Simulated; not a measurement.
Starting structure for a constructed model of the (111) surface of fcc Pt, a layer of Ti in place of the third plane (bottom of the slab: a bare face, its two planes held).

```yaml
crystal:
  lattice:
    - [2.80721, 0.00000, 0.00000]
    - [-1.40361, 2.43112, 0.00000]
    - [0.00000, 0.00000, 28.00000]
  atoms:
    - { symbol: Pt, position: [0.33333, 0.66667, 0.29021] }
    - { symbol: Pt, position: [0.66667, 0.33333, 0.37207] }
    - { symbol: Pt, position: [0.00000, 0.00000, 0.45393] }
    - { symbol: Ti, position: [0.33333, 0.66667, 0.54093] }
    - { symbol: Pt, position: [0.66667, 0.33333, 0.62793] }
    - { symbol: Pt, position: [0.00000, 0.00000, 0.70979] }
```

Method: PBE (plane waves to 420 eV, PAW).

Slab: 6 atoms, 11.7 Å thick at the start; k 15x15x1, smearing 0.1 eV, dipole-corrected; 2 atoms held, the rest relaxed; symmetry of the start imposed; no spin, no spin-orbit, no U. Held atoms (counted from 1): 1, 2.

**Question.** Which atoms move most when this structure relaxes, how far, and what energy is gained?

**Answer.** the energy falls by 0.51 eV. In PBE it lies 0.16 eV a 1x1 cell over the lowest computed structure of the same composition (a layer of Ti in place of the second plane). Moves over a fifth of the largest (Å, atoms counted from 1):

```tsv
atom	Δx	Δy	Δz
Pt5	0.00	0.00	-0.48
Pt6	0.00	0.00	-0.35
Ti4	0.00	0.00	-0.17
Pt3	0.00	0.00	0.11
```

Path of the relaxation:

```csv
step,E − E_final (eV),largest force component (eV/Å)
1,0.513,1.978
2,0.116,0.475
3,0.024,0.108
4,0.004,0.252
5,0.001,0.132
6,0.000,0.004
7,0.000,0.003
```
